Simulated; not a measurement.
Structures of equal composition on the (100) surface of rock-salt TiC: Nb on all Ti sites of the second plane; Nb on all Ti sites of the top plane. The slabs share one bottom face, and each structure is named by its start. These are constructed structures in small cells; real faces may alloy, dewet or reconstruct in larger ones, and not all known structures of the face are among them. Slabs of about 13 Å with all that they carry, Fermi-Dirac smearing of 0.1 eV. Bottom of the slabs: a bare face, its two planes held. Relaxed from the named starts with such symmetry as they have, on meshes of like density; energies extrapolated to zero smearing; no spin-orbit coupling, no U. Spin-polarised runs, if any, are marked in brackets, and their order is one that fits the cell; the others ran without spin.

Host crystal: rock-salt TiC, a metal or without a clear band gap (PBE).

Computed with PBE (plane waves to 420 eV, PAW).

### Question
Rank these by energy per 1x1 cell (lowest first), as PBE gives it.

### Answer
Nb on all Ti sites of the top plane (0.000 eV), Nb on all Ti sites of the second plane (0.267 eV)
